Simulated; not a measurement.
Migration barriers of dopant-vacancy pairs in metallic hosts: PBE bands (plane waves to 420 eV, PAW, climbing-image NEB) beside r2SCAN single points (500 eV) at the PBE geometries. Forward barriers of single hops from the lowest site run, static nuclei, no finite-size correction. The rows are a random draw from the bands that converged and passed our checks of state and shape. Saddle orders were checked for a part of the study's bands only and are not shown. Vacancies start on their lattice site; split forms were not set up. Spin-orbit coupling is left out.

```json
[
 {"Defect": "W-vacancy pair (W on Al, Al vacant) in fcc Al, charge 0", "Route": "W changes places with the vacancy (W-vacancy distance between ideal sites 2.86 Å throughout)", "Hop (Å), direction in the unit cell": "3.13 along (0.00, 0.55, 0.55)", "End over start, densest mesh run (eV)": "0.00", "Cell and PBE mesh": "32 sites, 3×3×3 shifted", "r2SCAN k-points": "same mesh", "PBE (eV)": "2.17", "r2SCAN (eV)": "…"},
 {"Defect": "Mg-vacancy pair (Mg on Cu, Cu vacant) in fcc Cu, charge 0", "Route": "Mg changes places with the vacancy (Mg-vacancy distance between ideal sites 2.57 Å throughout)", "Hop (Å), direction in the unit cell": "2.13 along (0.00, 0.42, 0.42)", "End over start, densest mesh run (eV)": "0.00", "Cell and PBE mesh": "32 sites, 2×2×2 shifted", "r2SCAN k-points": "same mesh", "PBE (eV)": "0.29", "r2SCAN (eV)": "0.28"},
 {"Defect": "Nb-vacancy pair (Nb on Ru, Ru vacant) in hcp Ru, charge 0", "Route": "Nb changes places with the vacancy (Nb-vacancy distance between ideal sites 2.72 Å throughout)", "Hop (Å), direction in the unit cell": "2.57 along (-0.94, 0.00, 0.00)", "End over start, densest mesh run (eV)": "0.00", "Cell and PBE mesh": "36 sites, 2×2×2 shifted along c", "r2SCAN k-points": "same mesh", "PBE (eV)": "1.56", "r2SCAN (eV)": "1.59"},
 {"Defect": "Rh-vacancy pair (Rh on Mo, Mo vacant) in bcc Mo, charge 0", "Route": "Rh changes places with the vacancy (Rh-vacancy distance between ideal sites 2.74 Å throughout)", "Hop (Å), direction in the unit cell": "2.61 along (0.48, 0.48, 0.47)", "End over start, densest mesh run (eV)": "0.00", "Cell and PBE mesh": "36 sites, 2×2×3 shifted", "r2SCAN k-points": "same mesh", "PBE (eV)": "0.64", "r2SCAN (eV)": "0.74"},
 {"Defect": "Hf-vacancy pair (Hf on Al, Al vacant) in fcc Al, charge 0", "Route": "Hf changes places with the vacancy (Hf-vacancy distance between ideal sites 2.86 Å throughout)", "Hop (Å), direction in the unit cell": "2.80 along (0.00, 0.49, 0.49)", "End over start, densest mesh run (eV)": "0.00", "Cell and PBE mesh": "32 sites, 3×3×3 shifted", "r2SCAN k-points": "same mesh", "PBE (eV)": "1.20", "r2SCAN (eV)": "1.38"},
 {"Defect": "Re-vacancy pair (Re on W, W vacant) in bcc W, charge 0", "Route": "Re changes places with the vacancy (Re-vacancy distance between ideal sites 2.76 Å throughout)", "Hop (Å), direction in the unit cell": "2.75 along (0.50, 0.50, 0.50)", "End over start, densest mesh run (eV)": "0.00", "Cell and PBE mesh": "36 sites, 2×2×3 shifted", "r2SCAN k-points": "same mesh", "PBE (eV)": "1.60", "r2SCAN (eV)": "1.83"},
 {"Defect": "Ir-vacancy pair (Ir on Mo, Mo vacant) in bcc Mo, charge 0", "Route": "Ir changes places with the vacancy (Ir-vacancy distance between ideal sites 2.74 Å throughout)", "Hop (Å), direction in the unit cell": "2.68 along (0.49, 0.49, 0.49)", "End over start, densest mesh run (eV)": "0.00", "Cell and PBE mesh": "36 sites, 2×2×3 shifted", "r2SCAN k-points": "same mesh", "PBE (eV)": "0.82", "r2SCAN (eV)": "0.95"},
 {"Defect": "Mo-vacancy pair (Mo on Cu, Cu vacant) in fcc Cu, charge 0", "Route": "Mo changes places with the vacancy (Mo-vacancy distance between ideal sites 2.57 Å throughout)", "Hop (Å), direction in the unit cell": "2.36 along (0.00, 0.46, 0.46)", "End over start, densest mesh run (eV)": "0.00", "Cell and PBE mesh": "32 sites, 2×2×2 shifted", "r2SCAN k-points": "same mesh", "PBE (eV)": "0.97", "r2SCAN (eV)": "…"}
]
```

Q: Fill in the missing entries.

A: 
- W-vacancy pair (W on Al, Al vacant) in fcc Al, charge 0, r2SCAN (eV): 2.42
- Mo-vacancy pair (Mo on Cu, Cu vacant) in fcc Cu, charge 0, r2SCAN (eV): 1.01
